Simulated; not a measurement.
ZrAu₂ (I4/mmm, No. 139; structure not from a measured cell), treated with PBE-D3(BJ) (PAW).

Run with plane-wave cutoff 520 eV, scalar-relativistic PAW data made under PBE.

Computed at the level's own relaxed cell.

Problem. Give the computed lattice constant a and lattice parameter c.

Solution. 
- lattice constant a = 3.547 Å
- lattice parameter c = 8.771 Å

Note: the relaxation could not lower the start's symmetry, so the cell can be a saddle point above a distorted one.

Spin–orbit coupling is not included; it can shift volumes and moduli of such heavy elements.

Computed values are for the static lattice.

Cost on a shared machine: very roughly 9 core-minutes.

The program is a quantum-chemistry and plane-wave code.
